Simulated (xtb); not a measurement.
xtb 6.7.1, GFN2-xTB: Mg(acac)(nacnac)(tmeda), 61 atoms. The geometry is a generated start, not checked to be a minimum at this level.

```
Item                      Result
-----------------  -------------
run flags                 --grad
method                  GFN2-xTB
--acc                1 (default)
--etemp (K)        300 (default)
basis functions              142
valence electrons            142
```

One run each on 1 thread. Values of broydamp tried: 0.02, 0.05, 0.1, 0.2, 0.4 (default), 0.6, 0.8, 1.

Q: How does the count of SCC iterations change with broydamp, and where is it least?

A: Fewest SCC iterations, within one of each other: 0.2 with 14, 0.4 (default) with 13, 0.6 with 14. The count rises to 21 at 0.02. All converge to one solution.

```csv
broydamp,SCC iterations,end
0.02,21,same solution
0.05,19,same solution
0.1,16,same solution
0.2,14,same solution
0.4 (default),13,same solution
0.6,14,same solution
0.8,15,same solution
1,15,same solution
```
